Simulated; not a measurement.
**MoPt2 (0 0 1) on silicon (1 1 0) (film strained to the substrate, started from cuts of the bulks and a machine-learned relaxation)**

A periodic stack without vacuum, MoPt2 (0 0 1) on silicon (1 1 0) (film strained to the substrate, started from cuts of the bulks and a machine-learned relaxation): substrate slab Si16, film Mo8Pt16, surface cells [[0, -1], [1, 0]] and [[0, -1], [2, 0]], film strained by -2.7 and -1.6 %, outermost planes Si/Si and Pt/Pt as cut, which need not be the usual terminations and can put a slab off its formula.

The start was prepared with a machine-learned potential, and the result is one local minimum, with the in-plane cell held and forces under 0.04 eV/Å; the film can end far from its bulk form.

Values marked by level come from PBE (plane waves to 420 eV, PAW); r2SCAN (plane waves to 500 eV, PAW). Geometries and values that name no level are of the first. No spin–orbit coupling; the runs are not spin-polarised; PBE gaps are too small against experiment. Its k-point mesh 7×5×1, Fermi–Dirac width 0.05 eV.

- interface area: 21.2 Å²
- period: 32.73 Å
- gaps between the outermost planes at the two interfaces: 1.58 and 1.58 Å
- Pt–Si contacts across the interfaces within 1.22 times the sum of covalent radii: 8, mean 2.44 Å
- hole barrier (PBE): 0.25 eV
- electron barrier (PBE): 0.36 eV
- hole barrier (r2SCAN on the PBE geometry): 0.32 eV
- electron barrier (r2SCAN on the PBE geometry): 0.48 eV

```xyz
40
Lattice="3.8677 0.0006 -0.0381 0.0001 5.4698 0.0739 0.3220 0.9141 32.7395" Properties=species:S:1:pos:R:3 pbc="T T T"
Si     3.1632     2.9491     3.0202
Si     1.2268     4.2914     2.8457
Si     1.2066     5.6203     0.8642
Si     3.1338     1.7064     1.0587
Si     3.1978     2.8544     6.8039
Si     1.2633     4.2206     6.7601
Si     1.2446     5.6107     4.8319
Si     3.1795     1.4978     4.8695
Si     3.2376     2.7956    10.6831
Si     1.3026     4.1547    10.6084
Si     1.2823     5.5636     8.7122
Si     3.2171     1.4583     8.7179
Si     3.2749     2.6990    14.6494
Si     1.3241     4.2624    14.4248
Si     1.3222     5.5553    12.4967
Si     3.2573     1.4227    12.6326
Mo     1.4217     5.3816    22.0379
Mo     1.4215     2.6367    21.9847
Pt     1.3930     5.4159    19.1815
Pt     1.3927     2.6806    19.0840
Pt     3.3420     1.3019    20.5583
Pt     3.3415     4.0323    20.5994
Mo     3.3140     1.3074    17.7149
Mo     3.3131     4.0918    17.8200
Pt     3.3691     1.2560    23.3232
Pt     3.3690     3.9905    23.3581
Pt     1.3636     5.4302    16.4421
Pt     1.3645     2.6725    16.2500
Mo     1.5048     5.2287    30.5063
Mo     1.5029     2.5543    30.3969
Pt     1.4767     5.3042    27.6621
Pt     1.4765     2.5648    27.6191
Pt     3.4252     1.1751    29.0980
Pt     3.4240     3.9121    29.0752
Mo     3.3972     1.2044    26.2021
Mo     3.3971     3.9606    26.2142
Pt     3.4518     1.0889    31.9268
Pt     3.4502     3.8503    31.8164
Pt     1.4499     5.3377    24.8967
Pt     1.4500     2.6020    24.8603
```
